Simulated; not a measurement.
Worked example: self-consistent single point of SnO₂ (P4_2/mnm, 6 atoms in the cell) in the unnamed code

Method: HSE06, PAW files made with PBE (plane waves; the unnamed code).

The input file:

Unnamed-code input:
```yaml
crystal:
  lattice:
    - [4.71050100, 0.00000000, 0.00000000]
    - [0.00000000, 4.71050100, 0.00000000]
    - [0.00000000, 0.00000000, 3.17093400]
  atoms:
    - { symbol: Sn, position_ang: [2.35525050, 2.35525050, 1.58546700] }
    - { symbol: Sn, position_ang: [0.00000000, 0.00000000, 0.00000000] }
    - { symbol: O, position_ang: [0.91397851, 3.79652249, 1.58546700] }
    - { symbol: O, position_ang: [3.79652249, 0.91397851, 1.58546700] }
    - { symbol: O, position_ang: [3.26922901, 3.26922901, 0.00000000] }
    - { symbol: O, position_ang: [1.44127199, 1.44127199, 0.00000000] }
basis:
  ecutwfc: 420.0
kpoints:
  mp_grid: { grid: [3, 3, 5] }
hamiltonian:
  xc: hse06
  pseudopotentials: { paw: { folder: ./paw }, kind: paw }
scf:
  occupations: { method: gaussian, width: 0.01 }
output:
  forces: true
  eigenvalues: true
  stress: true
```

Log, with long lists cut:

```
WARN output.stress: scf.convergence.dr2_threshold = 1e-7 eV (the SCF's general default) is looser than the 6e-10 eV advised for a printed stress (1e-10 eV for …
WARN output.stress: scf.exx.energy_threshold = 1e-6 eV is looser than the 6e-8 eV advised for a stress under a hybrid functional (1e-8 eV for each atom of the …
WARN dft: RAYON_NUM_THREADS=1 ignored (pool sized by the plan → 1); use --threads N
Pseudopotentials: kind: paw
Pseudopotential: Sn, paw, valence charge 14
Pseudopotential: O, paw, valence charge 6
Crystal: 6 atoms, lattice volume = 70.359 Å³
Basis set: ecut = 420 eV, 1411 PW (Γ), exchange–correlation on 64×64×48 points (8 copies of the dense FFT grid, shifted against one another)
Bands: 32, of which v1, the nominal top of the filled ones, is band 26 counted from 1 (25 counted from 0)
Symmetry: 16 space group operations
Space group: P42/mnm (ITA 136), of the structure as read, at distance tolerance 4.1e-5 Å
k-points: 9 of 45
PAW frozen core: Sn, regenerated for the run's functional, and the local potential with it
PAW frozen core: O, regenerated for the run's functional, and the local potential with it
Initial density: superposition of atomic densities (chi_scale 0.1, normalization cell, long waves kept (reshape's long-wave potential 0.00 eV rms))
Initial wavefunctions: pseudopotential atomic-orbital guess
Eigensolver: davidson
Functional: x = pbe(κ = 0.804, μ = 0.2195149727645171), c = pbe(β = 0.06672455060314922), warm-up for x = pbe(κ = 0.804, μ = 0.2195149727645171) + 0.25 (exact − pbe) at short range (hse, ω = 0.20786987370883472 Å⁻¹), c = pbe(β = [...]
   [... inner SCF lines left out ...]
SCF 1 stopped early in 5 iterations: F = -14317.948804 eV  dr2 = 1.40e-5
Functional: x = pbe(κ = 0.804, μ = 0.2195149727645171) + 0.25 (exact − pbe) at short range (hse, ω = 0.20786987370883472 Å⁻¹), c = pbe(β = 0.06672455060314922); HSE06 as pw.x's `hse` composes it (authors' and Libxc's form: `xc: wpbeh`)
Exchange kernel: α = 0.2500, screened, ω = 0.2079 Å⁻¹, Wigner–Seitz truncation, v(0) = 1023.7827 eV·Å³, q-mesh 3×3×5, nearest image of the exchange supercell L = 14.13 Å, pair-density grid 30×30×20, without the augmentation charges, whose exchange [...]
SCF 2 stopped early in 5 iterations: F = -14325.678128 eV  dr2 = 8.35e-6
hybrid outer 1: dexx = +2.432e-2 eV, tail = 1.19e-4 eV
Exchange kernel: α = 0.2500, screened, ω = 0.2079 Å⁻¹, Wigner–Seitz truncation, v(0) = 1023.7827 eV·Å³, q-mesh 3×3×5, nearest image of the exchange supercell L = 14.13 Å, pair-density grid 30×30×20, without the augmentation charges, whose exchange [...]
SCF 3 converged in 6 iterations: F = -14325.677318 eV  dr2 = 5.28e-10
hybrid outer 2: dexx = +2.356e-6 eV, tail = 3.84e-8 eV, Δε = 4.72e-3 eV (about 1.18e-4 eV left of the loop's levels), ΔF = 4.70e-4 eV/Å (tail 1.62e-4)
hybrid SCF converged: 2 outer / 11 inner (+5 warm-up), last move |dexx| = 2.36e-6 eV, tail = 3.84e-8 eV
Stability not checked (fock_operator)
Free energy (F): -14325.677317 eV
Frozen-core exchange: fock
Harris-Foulkes:  -14325.677317 eV  (|F-HF|=4.37e-11)
Internal energy: -14325.677317 eV  (E = F + TS)
E sigma→0 (E₀):  -14325.677317 eV
Fermi energy:    10.086255 eV
--- Per-component energies (eV) ---
  E_band       = -204.736242
  E_kinetic    = 1025.576473
  E_local      = -3122.647502  (includes V_loc(G=0)·N_el)
  E_nonlocal   = 491.593247
  E_hartree    = 1435.335331
  E_xc         = -430.560791
  E_vxc        = -419.462477  (∫ρ·V_xc dr)
  E_exx        = -152.661420  (= α·E_x^exact, valence–valence)
  E_paw        = -9364.634211  (= ΣΔE_a)
  E_vpaw       = -745.146236  (= ΣTr[D̂ρ^β])
  E_aug_tail   = 0.003935  (compensation charges beyond the density's cutoff)
  E_ewald      = -4208.093493
  E_core_change = 0.411113  (= ΣΔE_core)
  E_smearing   = -0.000000  (= −TS)
  E_closure    = 0.000001  (closes the sum)
  Σ components = -14325.677317   (vs F -14325.677317, Δ=0.00e0)
--- Forces (eV/Å), atoms counted from 1 ---
  atom   1  Sn    -0.00000000    -0.00000000    -0.00000000
  atom   2  Sn    -0.00000000    -0.00000000    -0.00000000
  atom   3  O      0.03607666    -0.03607666    -0.00000000
  atom   4  O     -0.03607666     0.03607666     0.00000000
  atom   5  O      0.03607666     0.03607666    -0.00000000
  atom   6  O     -0.03607666    -0.03607666     0.00000000
  max |Σ_I F_I| component: 1.39e-17 eV/Å
--- Stress (GPa, compression-positive) ---
        5.206705       0.000000       0.000000
        0.000000       5.206705       0.000000
        0.000000       0.000000       5.750057
  P = ⅓ Tr σ = 5.3878 GPa (53.878 kbar)
  The stress holds the Pulay correction. Without it, at fixed plane waves, as pw.x and ABINIT print it: P = 5.1616 GPa
--- Band table (eV; the first three rows and the last of 9) ---
  k-point 0: bands = ["-14.0702", "-13.1229", "-12.7808", "-12.7808", "-12.7380", "-12.7093", "-12.5896", "-12.4869", "-12.4472", "-12.4472", "-11.9105", "-10.0664", "-10.0664", "-7.9229", "0.0918", "4.2886", "4.2886", "4.4642", "5.0866", "6.6121", [...]
  k-point 1: bands = ["-13.8687", "-13.2006", "-13.2006", "-12.8823", "-12.7294", "-12.6615", "-12.5714", "-12.4947", "-12.4947", "-12.4886", "-11.7091", "-9.4011", "-9.4011", "-8.2794", "0.0974", "4.2199", "4.6196", "4.6799", "4.6799", "5.3675", [...]
  k-point 2: bands = ["-13.6874", "-13.6874", "-13.4270", "-13.0333", "-12.5579", "-12.5579", "-12.5325", "-12.5052", "-12.5010", "-12.4741", "-10.7960", "-9.3657", "-8.4824", "-8.4824", "0.5174", "2.0616", "4.3544", "4.4015", "4.4015", "5.2834", [...]
  k-point 8: bands = ["-13.8914", "-13.7009", "-13.2787", "-12.9327", "-12.5705", "-12.5656", "-12.5127", "-12.5038", "-12.4871", "-12.4792", "-10.4353", "-9.8773", "-8.5507", "-8.2248", "0.5870", "1.0056", "3.6730", "3.6993", "3.9096", "5.7849", [...]
```

The run converged, with 16 iterations in all over 3 SCF loops.

The starting cell comes from a database of computed structures (which also holds hypothetical and non-ambient phases and stackings), without a prior relaxation at this level. Its lattice was rescaled by a random factor within 2.5 % of one. With a pressure of about 5 GPa the cell is away from its equilibrium volume at this level. The unnamed code's pressure includes its estimate of the finite-basis (Pulay) stress.
